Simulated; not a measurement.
Consider a 32-atom cell of (Al,Mg,Si)N started in the wurtzite structure, site fractions Al 0.750, Mg 0.125, Si 0.125, short-range order -0.05 in the first shell of the mixed sites (0 is random, a negative value favours unlike neighbours), space group P1 at the end. Its start:

```
CELL_PARAMETERS angstrom
      0.00318    -5.43684    -5.03189
      0.00012     5.43235    -5.02705
      6.27042     0.00048     5.02742
ATOMIC_POSITIONS crystal
  Al 0.67335 0.33258 0.50281
  Al 0.29349 0.46505 0.24945
  Al 0.79107 0.95620 0.24771
  Al 0.41443 0.08233 0.99470
  Al 0.54708 0.70940 0.75164
  Al 0.04452 0.21186 0.75099
  Mg 0.16548 0.83242 0.49887
  Al 0.91363 0.58670 0.00222
  Mg 0.20816 0.04019 0.24868
  Al 0.83441 0.17234 0.00622
  Al 0.32780 0.66330 0.99191
  Al 0.95564 0.78639 0.74852
  Al 0.07917 0.41377 0.49493
  Si 0.59007 0.91712 0.50887
  Si 0.70563 0.53775 0.25364
  Al 0.45839 0.29202 0.75244
  N  0.50700 0.13622 0.52008
  N  0.09882 0.29017 0.24946
  N  0.60243 0.76158 0.26217
  N  0.22804 0.88199 0.97854
  N  0.35298 0.51779 0.74521
  N  0.84390 0.01537 0.74252
  N  0.94374 0.62321 0.48518
  N  0.72076 0.40324 0.01664
  N  0.52503 0.35812 0.25077
  N  0.14105 0.47900 0.99885
  N  0.64285 0.97872 0.99875
  N  0.27425 0.12163 0.76543
  N  0.42333 0.73254 0.50328
  N  0.89357 0.22393 0.49831
  N  0.99399 0.84095 0.23338
  N  0.76594 0.59611 0.74784
```

Levels used, each named beside its values: PBE (plane waves to 420 eV, PAW); HSE06 (plane waves to 420 eV, PAW). Geometries and values that name no level are of the first. No spin–orbit coupling; PBE gaps are too small against experiment. Its k-point mesh 4×4×4, Fermi–Dirac width 0.01 eV. HSE06 ran on meshes of its own (3×3×3); its edges and gaps are taken over the mesh and over extra points off it, mostly where PBE has its edges.

**Question.** Predict the alloy's volume, bond lengths and gap.

**Answer.** 
- volume per atom: 10.72 Å³
- Al–N bonds: 1.908 Å on average, from 1.802 to 2.028 (48)
- Mg–N bonds: 2.054 Å on average, from 1.981 to 2.111 (8)
- N–Si bonds: 1.796 Å on average, from 1.743 to 1.860 (8)
- PBE gap over the mesh and listed points off it: 3.58 eV
- HSE06 gap (3×3×3 mesh): 4.94 eV
